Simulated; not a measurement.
Structures of equal composition on the (000-1) surface of 4H silicon carbide (C plane on top): (√3x√3)R30° B adatom at H3; (√3x√3)R30° B adatom at T4. The slabs share one bottom face, and each structure is named by its start. These are constructed structures in small cells; real faces may alloy, dewet or reconstruct in larger ones, and not all known structures of the face are among them. Slabs of about 11 Å, Fermi-Dirac smearing of 0.025 eV. Bottom of the slabs: H caps. Relaxed from the named starts with such symmetry as they have, on meshes of like density; energies extrapolated to zero smearing; spin only where a row says so; no spin-orbit coupling, no U. Brackets mark spin-polarised runs, whose order is one that fits the cell. Where a second, spin-polarised start was run, the lower counts.

Method: HSE06, at the PBE geometry (plane waves to 420 eV, PAW).

### Question
Rank these by energy per 1x1 cell (lowest first), as HSE06, at the PBE geometry gives it.

### Answer
(√3x√3)R30° B adatom at H3 (0.000 eV), (√3x√3)R30° B adatom at T4 (0.294 eV))
